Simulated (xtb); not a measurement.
xtb 6.7.1, GFN2-xTB: Al(F)2(Cl)(OMe2) (COC.[F][Al]([F])[Cl]), 13 atoms. The geometry is a generated start, not checked to be a minimum at this level.

run flags: --grad
method: GFN2-xTB
--acc: 1 (default)
--etemp (K): 300 (default)
basis functions: 46
valence electrons: 44

```xyz
13

Al    -1.0957    -0.7003     1.2822
F     -1.3092     0.6838     2.1687
F     -0.0436    -1.8041     1.9358
Cl    -2.6597    -1.3802     0.1650
C      1.1573    -0.6710    -0.6477
O      0.1302     0.0559    -0.0028
C     -0.0641     1.3524    -0.5295
H      2.1200    -0.1708    -0.5094
H      1.1865    -1.6572    -0.1875
H      0.9430    -0.7716    -1.7161
H     -0.3266     1.3048    -1.5897
H      0.8420     1.9532    -0.4001
H     -0.8800     1.8051     0.0313
```

One run each on 1 thread. Values of broydamp tried: 0.02, 0.05, 0.1, 0.2, 0.4 (default), 0.6, 0.8, 1.

Q: How does the count of SCC iterations change with broydamp, and where is it least?

A: Fewest SCC iterations, within one of each other: 0.4 (default) with 14, 0.6 with 13, 0.8 with 13. The count rises to 24 at 0.02. All converge to one solution.

```tsv
broydamp	SCC iterations	end
0.02	24	same solution
0.05	20	same solution
0.1	19	same solution
0.2	16	same solution
0.4 (default)	14	same solution
0.6	13	same solution
0.8	13	same solution
1	15	same solution
```
